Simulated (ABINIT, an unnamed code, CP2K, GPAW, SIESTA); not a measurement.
**Code comparison for SrZnSbF (P4/nmm, 8 atoms in the cell)**

Self-consistent single point, at a second geometry (lattice scaled by 0.98). First geometry:

```
SrZnSbF
1.0
    4.35454     0.00000     0.00000
    0.00000     4.35454     0.00000
    0.00000     0.00000     9.47616
Sr Zn Sb F
2 2 2 2
Cartesian
  0.00000   2.17727   8.15045
  2.17727   0.00000   1.32571
  2.17727   2.17727   4.73808
  0.00000   0.00000   4.73808
  0.00000   2.17727   3.04166
  2.17727   0.00000   6.43450
  2.17727   2.17727   0.00000
  0.00000   0.00000   0.00000
```

Shared settings, as the unnamed code writes them: kpoints.mp_grid.grid = 5 5 3; scf.occupations.method = gaussian; scf.occupations.width = 0.01 Ry. Potentials and cutoffs stand in the table.

```
code                                                                                                                       model  ΔF from the first geometry (meV/atom)  pressure (GPa)  largest force (eV/Å)       cutoff
------  ------------------------------------------------------------------------------------------------------------------------  -------------------------------------  --------------  --------------------  -----------
unnamed                                                                                      LDA (PW92), PAW files made with PBE                                  -33.0           -2.57                 0.199      default
GPAW                                                               LDA (Perdew-Wang 92), GPAW PAW datasets LDA (gpaw-data 1.0.1)                                  -32.8               –                 0.166       900 eV
CP2K                                        LDA (Pade form), GPW, DZVP-MOLOPT-SR-GTH basis, GTH-PADE potentials (GTH_POTENTIALS)                                  -26.6           -1.53                 0.101  grid 600 Ry
SIESTA  LDA PW92, numerical atomic orbitals DZP, PseudoDojo LDA standard norm-conserving potentials (rewritten from UPF to PSML)                                  -32.2           -2.02                 0.245  grid 350 Ry
ABINIT                                                                                        LDA (PW92), PAW (JTH v2.0 LDA PAW)                                  -33.6           -2.75                 0.210        30 Ha
```

Size of the force on each atom (eV/Å): Sizes of forces hide their directions.

```json
[
 {"code": "unnamed code", "Sr1": "0.199", "Sr2": "0.199", "Zn3": "0.000", "Zn4": "0.000", "Sb5": "0.094", "Sb6": "0.094", "F7": "0.000", "F8": "0.000"},
 {"code": "GPAW", "Sr1": "0.166", "Sr2": "0.166", "Zn3": "0.000", "Zn4": "0.000", "Sb5": "0.158", "Sb6": "0.158", "F7": "0.000", "F8": "0.000"},
 {"code": "CP2K", "Sr1": "0.101", "Sr2": "0.101", "Zn3": "0.000", "Zn4": "0.000", "Sb5": "0.002", "Sb6": "0.002", "F7": "0.000", "F8": "0.000"},
 {"code": "SIESTA", "Sr1": "0.245", "Sr2": "0.245", "Zn3": "0.000", "Zn4": "0.000", "Sb5": "0.000", "Sb6": "0.000", "F7": "0.000", "F8": "0.000"},
 {"code": "ABINIT", "Sr1": "0.210", "Sr2": "0.210", "Zn3": "0.000", "Zn4": "0.000", "Sb5": "0.106", "Sb6": "0.106", "F7": "0.000", "F8": "0.000"}
]
```

A dash marks a value that a program does not give, or that is left out as unsure.

On the unnamed code's run: spin-orbit coupling is off.

The spread over the programs that give each value: ΔF from the first geometry within 7.0 meV/atom; pressure within 1.22 GPa; largest force within 0.144 eV/Å.

CP2K and SIESTA use small atom-centred bases, whose incompleteness enters pressures, forces and empty levels differently from a plane-wave cutoff. The unnamed code's pressure is given at a fixed set of plane waves, as the other plane-wave codes print theirs; with its correction for the finite basis it is -2.43 GPa. The pressure of GPAW is left out: its cutoff lies under the one at which its stress was checked. In the pressure, CP2K (by 1.13) lies more than 1 GPa from the median of the plane-wave programs. In the force vectors, CP2K (by 0.104) and SIESTA (by 0.444) lie more than 0.08 eV/Å from the median of the plane-wave programs.

The starting cell comes from a database of computed structures (which also holds hypothetical and non-ambient phases and stackings), without a prior relaxation at this level. For this run, on top of that: lattice scaled by 0.98.

Left out of this page: Elk and FLEUR (not drawn, or without a comparable value).

Keys are those of the unnamed code.
